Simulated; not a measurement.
Consider K₃Sb (space group P6_3/mmc, No. 194; a = 6.015 Å, c = 10.677 Å). Axes: x lies along a and z along c of the hexagonal cell.

The values are results of PBEsol (plane waves to 420 eV, PAW, without spin-orbit coupling), not measurements.

Modification: the cell is stretched by 2.25 % along x with no lateral relaxation, atoms relaxed at fixed cell.

Problem. Predict the stress tensor and what it implies for the stiffness.

Solution. Stress of the strained cell less that of the base (GPa, compression positive):
```
  -0.52    0.00    0.00
   0.00   -0.23    0.00
   0.00    0.00   -0.07
```

Then −Δσ_ii/ε with ε = 0.0225 gives secant stiffness values (nonlinear terms included at this strain): C11 ≈ 23 GPa.

Whether these cells are dynamically stable was not tested.

The program is a code for electronic structure.
